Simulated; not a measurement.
# CdInNO (model structure, started from the AlSiCN type, P3m1, No. 156, 4 atoms in the cell)

Level of theory: HSE06 (plane waves, PAW).

Numerical settings: plane-wave cutoff 460 eV, 9×9×6 k mesh (along the axes of the cell as run), Fermi–Dirac smearing 0.05 eV, scalar-relativistic PAW data made under PBE.

Cell (relaxed with PBEsol):

```
CELL_PARAMETERS angstrom
      3.55663     0.00000     0.00000
     -1.77832     3.08013     0.00000
      0.00000     0.00000     5.74815
ATOMIC_POSITIONS crystal
  In 0.33333 0.66667 0.50778
  Cd 0.66667 0.33333 0.99359
  O  0.33333 0.66667 0.13828
  N  0.66667 0.33333 0.61034
```

```json
{
 "band_gap": "0.67 eV (on the SCF k mesh)"
}
```

Note: PBE has no gap here, and a hybrid on a coarse mesh can open a false one; the relaxation could raise the start's symmetry but not lower it, so the cell can be a saddle point; cell and atoms aren't relaxed at this level (largest force component 0.13 eV/Å, pressure 0.6 GPa).

Spin–orbit coupling is not included.

Cost on a shared machine: around 6 core-minutes (rough).

A model structure was made by putting elements into a prototype or built by hand; it is no filed structure, need not be a known phase, and can be a saddle point held by its symmetry.
